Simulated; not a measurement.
A self-consistent single point of LiMnN2 (I-42d, 8 atoms in the cell) with the unnamed code.

Method: LDA (PW92), PAW files made with PBE (plane waves; the unnamed code).

```
LiMnN2
1.0
   -2.28069     2.28069     4.19606
    2.28069    -2.28069     4.19606
    2.28069     2.28069    -4.19606
Li Mn N
2 2 4
Direct
  0.25000   0.75000   0.50000
  0.50000   0.50000   0.00000
  0.75000   0.25000   0.50000
  0.00000   0.00000   0.00000
  0.37500   0.94348   0.06848
  0.05652   0.12500   0.43152
  0.87500   0.30652   0.93152
  0.69348   0.62500   0.56848
```
Moments meant for the start (each program seeds them in its own way; μB, in the order of the atoms Li Li Mn Mn N N N N): 0.0 0.0 4.0 4.0 0.0 0.0 0.0 0.0.

Reference input (self-consistent single point, DFT, PBEsol, plane waves, PAW files made with PBE): kpoints.mp_grid.grid = 5 5 5; hamiltonian.xc = pbesol; hamiltonian.pseudopotentials = {kind: paw} (the program's default PAW files); magnetization.spin_polarized = true; scf.occupations.method = gaussian; scf.occupations.width = 0.2 eV. This run's input differs from it in these lines:

Unnamed-code input:
```diff
@@ -17,3 +17,3 @@
 hamiltonian:
-  xc: pbesol
+  xc: lda
   pseudopotentials: { paw: { folder: ./paw }, kind: paw }
```

Log, with long lists cut:

```
SCF iter   1: F=—  HF=-9586.599564 eV  |F-HF|=—  |Δ(HF+E_count)|=         —  Δρ=1.41e-1 (↑1.41e-1 ↓1.22e-1)  dr2=4.36e0  dr2_m=1.29e1  M=2.880 μB ∫|m|=3.184 μB  β_m=0.30  ethr=3.10e-3  ⟨swp⟩=6.2  Hψ=5420  notcnv=0
Mixer restart at iter 1: flushing history
all-band conjugate gradients solve this SCF's bands
preconditioner: auto → Kerker (q_TF=auto, 2.534 Å⁻¹)
spin=Collinear: Kerker preconditioning applied to the charge; magnetization (m = ρ↑ − ρ↓) channel mixes plain (no charge-response kernel on spin).
   [... lines left out ...]
SCF iter  15: F=—  HF=-9584.791414 eV  |F-HF|=—  |Δ(HF+E_count)|=   1.76e-9  Δρ=3.33e-6 (↑9.60e-7 ↓3.33e-6)  dr2=1.42e-8  dr2_m=1.47e-9  M=0.402 μB ∫|m|=0.443 μB  β_m=1.00  ethr=6.12e-12  ⟨swp⟩=3.2  Hψ=2970  notcnv=0  defer=128
SCF iter  16: F=-9584.791414 eV  HF=-9584.791414 eV  |F-HF|=2.94e-9  |Δ(HF+E_count)|=   1.13e-9  Δρ=1.33e-6 (↑6.12e-7 ↓1.33e-6)  dr2=3.23e-9  dr2_m=1.11e-10  M=0.402 μB ∫|m|=0.443 μB  ethr=6.12e-12  ⟨swp⟩=6.9  Hψ=5117  notcnv=0
SCF 1 converged in 16 iterations: F = -9584.791414 eV  dr2 = 3.23e-9
WARN: the starting moments were not kept: the SCF closed with an absolute magnetisation of 4.4e-1 μB, where they sum to 8 μB in size (2 sites) …
Magnetization: 0.4022 μB (28.2011 up, 27.7989 down)
   [... lines left out ...]
Absolute magnetization: 0.4431 μB (∫|ρ↑−ρ↓|, with the PAW one-centre terms)
Free energy (F): -9584.791414 eV
Fermi energy:    7.357860 eV
   [... lines left out ...]
  atom   8  N      0.00000000     0.69204504     0.00000000
--- Stress (GPa, compression-positive) ---
      -11.249071      -0.000000       0.000000
        0.000000     -11.249071       0.000000
        0.000000       0.000000     -11.551484
  P = ⅓ Tr σ = -11.3499 GPa (-113.499 kbar)
  The stress holds the Pulay correction. Without it, at fixed plane waves, as pw.x and ABINIT print it: P = -11.7961 GPa
```

The run converged in 16 iterations. Against the reference run the pressure goes from -5.98 to -11.35 GPa, the largest force goes from 0.398 to 0.692 eV/Å and the size of the net moment goes from 0.17 to 0.05 μB/atom.

The starting cell comes from a database of computed structures (which also holds hypothetical and non-ambient phases and stackings), without a prior relaxation at this level. The moments shrank to a small part of their start, a low-spin state that need not be the lowest. The program warned that a starting moment was not kept. With a pressure of about -11 GPa the cell is away from its equilibrium volume at this level. The unnamed code's pressure includes its estimate of the finite-basis (Pulay) stress.
